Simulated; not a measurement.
Consider a (111) superlattice of 4 double layers of AlSb and 5 of InP (both in the zinc blende type), in-plane lattice that of GaSb; the cell holds Al4Sb4In5P5.

The numbers are results of PBE (plane waves to 420 eV, PAW), not measurements. No spin–orbit coupling; with elements this heavy it can move edges by tenths of an eV. Its k-point mesh 6×6×1, Fermi–Dirac width 0.01 eV.

**Question.** Predict its period and gap.

**Answer.** 
* **period**: 31.27 Å
* **in-plane lattice vector**: 4.395 Å
* **PBE gap of the superlattice over the mesh and listed points off it**: under 0.05 eV, a closing that PBE's small gaps can cause
